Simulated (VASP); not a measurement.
## GaN: energy against strain

GaN (wurtzite, P6_3mc, 11.430 Å³/atom and stress up to 0.25 GPa in the relaxed cell, c along z) under a strain ε along c (axis z), the other axes held. r2SCAN in VASP (plane waves, PAW), 600 eV, 12×12×6 Γ-centred mesh, Gaussian smearing 0.05 eV; ions are relaxed, or left where forces stay under 0.02 eV/Å, within the symmetry of each cell.

Here s stands for strain and y for E less E0.

| strain (%) | E less E0 (meV/atom) |
|---|---|
| -3.00 | ? |
| -1.50 | 3.64 |
| -1.00 | 1.69 |
| -0.50 | 0.48 |
| 0.00 | 0.00 |
| 0.50 | 0.24 |
| 1.00 | 1.20 |
| 1.50 | 2.85 |

**Question.** Fit y against s with a parabola, and predict the withheld value at s = -3.00.

**Answer.** Least squares gives y = 0.000 - 0.2564·s + 1.4424·s². Residuals (row less fit): 0.010, -0.009, -0.009, 0.000, 0.008, 0.014, -0.011; standard error 0.013 (degrees of freedom: 4). Twice the quadratic coefficient over the volume, 2 × 1.4424 meV × 10⁴ × 0.1602 / 11.430 Å³, is the elastic constant C33 = 404 ± 2 GPa (± standard error of the fit, which holds the terms cut off). At the withheld row, y = 0.000 - 0.2564 × (-3.0) + 1.4424 × (-3.0)² = 13.751 meV/atom. The calculation gives 13.63 meV/atom, 0.121 meV/atom below the prediction (0.9 % of the range of y in the table). The row lies outside the fitted rows, so this is an extrapolation. From the scatter of the fitted rows alone, a prediction at this place has a standard error of 0.048 meV/atom, so the miss is 2.5 times that.

A polynomial of degree 3 through the 12 other runs of the series gives 13.64 there, so most of the miss is curvature that the fit leaves out. Rows are the converged runs of the series near zero and its far end, less any whose ions stayed unrelaxed beside relaxed ones; series whose fitted rows scatter by over a few per cent of the range, as at a crossing or softening among them, aren't shown in this form. Most that stay on the fit to the last digits aren't either.
